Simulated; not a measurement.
Start from CsPbBr$_{3}$ in the cubic perovskite structure (space group Pm-3m, No. 221; a = 5.872 Å).

The change: full substitution Cs → Na, then cell and atoms are relaxed.

Levels (PAW): PBEsol (420 eV, no SOC); PBEsol+SOC (420 eV, noncollinear with spin-orbit coupling).

The geometry is relaxed with PBEsol.

- PBEsol band gap: 1.40 eV
- PBEsol width of the top valence band: 2.26 eV
- PBEsol pressure: 0.00 GPa

With PBEsol+SOC at the same geometry, the band gap shrinks by 1.234 eV (1.40 eV → 0.16 eV); the width of the top valence band drops by 0.09 eV, from 2.26 eV to 2.17 eV; the pressure goes from zero to -0.11 GPa.

Single points use the geometry relaxed with PBEsol. The spin-orbit shifts are approximate. Spin-orbit coupling, missing from the scalar runs, can matter with Pb. No phonon test of stability was made. As relaxed here, NaPbBr3 is a hypothetical phase, not in the database extracts checked. Many cubic perovskites are stable only at high temperature; tilts and polar distortions were not tested. This is not the structure that CsPbBr3 has at room temperature and ambient pressure. The zero or small gap of NaPbBr3 can change with the level of theory.
